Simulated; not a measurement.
The starting structures come from a database of crystals and need not be the phases stable at ambient conditions.

Crystal: SiS$_{2}$ (I-42d, not sure to be the ambient phase, 6 atoms a cell, 22.3 Å³ an atom); both levels run on this one cell.

Complex bands along the normal of (001) by the program (plane waves, PAW, no spin-orbit coupling). r2SCAN gives a gap of 3.57 eV and a slowest mid-gap decay of 0.334 1/Å.

Task: What does PBE give on the same cell, and what does that do to the current through 2 nm?

Result: Gap 3.22 eV, κ = 0.313 1/Å. The mid-gap transmission through 2 nm changes by exp(2 × 20 × (0.334 − 0.313)) = a factor of 2.3 against r2SCAN.

The program is a code for electronic structure.
